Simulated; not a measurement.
Consider the formation energy of Zr2H3 (Pn-3m) from the elements. Reaction: 2 Zr (hcp) + 3/2 H2 (gas) → Zr2H3 (Pn-3m). A negative value means that the right-hand side lies lower. The value is per atom of the solid.

Zr2H3 (Pn-3m), 10 atoms in the cell; this is a structure built by hand that this text hasn't matched to a measured one, k-point mesh 8×8×8 on the run's own vectors.
```yaml
crystal:
  lattice:
    - [4.77455, 0.00000, 0.00000]
    - [0.00000, 4.77455, 0.00000]
    - [0.00000, 0.00000, 4.77455]
  atoms:
    - { symbol: Zr, position: [0.25000, 0.75000, 0.75000] }
    - { symbol: Zr, position: [0.25000, 0.25000, 0.25000] }
    - { symbol: Zr, position: [0.75000, 0.75000, 0.25000] }
    - { symbol: Zr, position: [0.75000, 0.25000, 0.75000] }
    - { symbol: H, position: [0.50000, 0.00000, 0.50000] }
    - { symbol: H, position: [0.50000, 0.00000, 0.00000] }
    - { symbol: H, position: [0.50000, 0.50000, 0.00000] }
    - { symbol: H, position: [0.00000, 0.50000, 0.00000] }
    - { symbol: H, position: [0.00000, 0.00000, 0.50000] }
    - { symbol: H, position: [0.00000, 0.50000, 0.50000] }
```

Zr (hcp, P6₃/mmc), 2 atoms in the cell, k-point mesh 24×24×12 on the run's own vectors. Conventional cell: a = b = 3.231 Å, c = 5.178 Å, α = β = 90.00°, γ = 120.00°.

An isolated H2 molecule (singlet) in a box of 11 × 11 × 13 Å.

All numbers come from an electronic-structure code, plane waves with PAW, the program's default PAW set, cutoff 420 eV, 500 eV for r2SCAN. The structures are at rest with PBE; other levels are single points on them. Neutral cells; Fermi-Dirac smearing of at most 0.10 eV in the solids, energies taken to zero width. The lattices are those relaxed with PBE, so at other levels the solids can be strained, which adds to the spread. A dispersion term (D3(BJ), or D4 for r2SCAN) was computed beside these levels and is taken off wherever the name lacks it. No zero-point or thermal terms. Cells are local rest points, mostly with their start's symmetry.

What is the computed value (r2SCAN)?

-0.57 eV/atom, for 2 Zr (hcp) + 3/2 H2 (gas) → Zr2H3 (Pn-3m).

How does the value move with the functional?


| Functional | value (eV/atom) | less r2SCAN |
|---|---|---|
| PBE | -0.51 | 0.06 |

The levels span 0.06 eV/atom, from r2SCAN (-0.57) to PBE (-0.51).
